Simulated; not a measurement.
Start of a relaxation of (Zn,Mg)(S,Se) alloy cell MgZn3S3Se (zinc blende start), prepared with a machine-learned potential:

```yaml
crystal:
  lattice:
    - [-0.00168, 5.58507, 5.58507]
    - [5.58507, -0.00168, 5.58507]
    - [5.58507, 5.58507, -0.00168]
  atoms:
    - { symbol: Zn, position: [0.99572, 0.99572, 0.01242] }
    - { symbol: Mg, position: [0.99535, 0.99535, 0.49535] }
    - { symbol: Zn, position: [0.01242, 0.49572, 0.99572] }
    - { symbol: Zn, position: [0.99572, 0.51242, 0.49572] }
    - { symbol: Zn, position: [0.49572, 0.01242, 0.99572] }
    - { symbol: Zn, position: [0.51242, 0.99572, 0.49572] }
    - { symbol: Mg, position: [0.49535, 0.49535, 0.99535] }
    - { symbol: Zn, position: [0.49572, 0.49572, 0.51242] }
    - { symbol: S, position: [0.12827, 0.12827, 0.11578] }
    - { symbol: Se, position: [0.12848, 0.12848, 0.62848] }
    - { symbol: S, position: [0.11578, 0.62827, 0.12827] }
    - { symbol: S, position: [0.12827, 0.61578, 0.62827] }
    - { symbol: S, position: [0.62827, 0.11578, 0.12827] }
    - { symbol: S, position: [0.61578, 0.12827, 0.62827] }
    - { symbol: Se, position: [0.62848, 0.62848, 0.12848] }
    - { symbol: S, position: [0.62827, 0.62827, 0.61578] }
```

Level of theory: PBE (plane waves to 420 eV, PAW). Spin–orbit coupling is left out. Its k-point mesh 4×4×4, Fermi–Dirac width 0.01 eV.

Held fixed: nothing of the cell; free forces relaxed under 0.03 eV/Å.

Problem. What does it relax into, and how much energy is released?

Solution. The energy falls by 0.019 eV, and the end has space group R3m, which the start had and the run cannot lower.

```yaml
crystal:
  lattice:
    - [-0.01425, 5.57234, 5.57234]
    - [5.57234, -0.01425, 5.57234]
    - [5.57234, 5.57234, -0.01425]
  atoms:
    - { symbol: Zn, position: [0.99695, 0.99695, 0.00913] }
    - { symbol: Mg, position: [0.99603, 0.99603, 0.49603] }
    - { symbol: Zn, position: [0.00913, 0.49695, 0.99695] }
    - { symbol: Zn, position: [0.99695, 0.50913, 0.49695] }
    - { symbol: Zn, position: [0.49695, 0.00913, 0.99695] }
    - { symbol: Zn, position: [0.50913, 0.99695, 0.49695] }
    - { symbol: Mg, position: [0.49603, 0.49603, 0.99603] }
    - { symbol: Zn, position: [0.49695, 0.49695, 0.50913] }
    - { symbol: S, position: [0.12875, 0.12875, 0.11584] }
    - { symbol: Se, position: [0.12761, 0.12761, 0.62761] }
    - { symbol: S, position: [0.11584, 0.62875, 0.12875] }
    - { symbol: S, position: [0.12875, 0.61584, 0.62875] }
    - { symbol: S, position: [0.62875, 0.11584, 0.12875] }
    - { symbol: S, position: [0.61584, 0.12875, 0.62875] }
    - { symbol: Se, position: [0.62761, 0.62761, 0.12761] }
    - { symbol: S, position: [0.62875, 0.62875, 0.61584] }
```
